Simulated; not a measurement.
# PbSe (Fm-3m): band-edge transport data

Consider the following.

```yaml
crystal:
  lattice:
    - [0.00000, 3.05078, 3.05078]
    - [3.05078, 0.00000, 3.05078]
    - [3.05078, 3.05078, 0.00000]
  atoms:
    - { symbol: Pb, position: [0.00000, 0.00000, 0.00000] }
    - { symbol: Se, position: [0.50000, 0.50000, 0.50000] }
```

Computed with PBEsol with spin-orbit coupling, rigid bands (plane waves, PAW). Condition of this run: spin-orbit coupling switched on. Cell: cell and atoms relaxed with PBEsol.

```json
{
 "band_gap": "0.30 eV",
 "electron conductivity mass (300 K, dilute)": "0.25 mₑ",
 "hole conductivity mass (300 K, dilute)": "0.29 mₑ",
 "effective density of states N_c (300 K)": "2.2e19 cm⁻³",
 "effective density of states N_v (300 K)": "3.9e19 cm⁻³",
 "density_of_states_mass_electrons": "0.93 mₑ",
 "density_of_states_mass_holes": "1.33 mₑ",
 "Seebeck coefficient, n-type 1e19 cm⁻³, 300 K": "-270 μV/K",
 "best n-type power factor at 300 K for τ = 10 fs (best axis; densities from 1e16 to 1e21 cm⁻³ tried, whether or not they can be reached)": "11.2 μW/(cm·K²) at 3e19 cm⁻³",
 "Seebeck coefficient, p-type 1e19 cm⁻³, 300 K": "346 μV/K",
 "best p-type power factor at 300 K for τ = 10 fs (best axis; densities from 1e16 to 1e21 cm⁻³ tried, whether or not they can be reached)": "59 μW/(cm·K²) at 3e20 cm⁻³"
}
```

Rigid bands; masses and Seebeck coefficients take one relaxation time τ for all states and one kind of carrier; polarons and phonon drag are left out. With spin-orbit coupling this level can invert the band order at L, and then gap and masses differ in kind from the real crystal's.
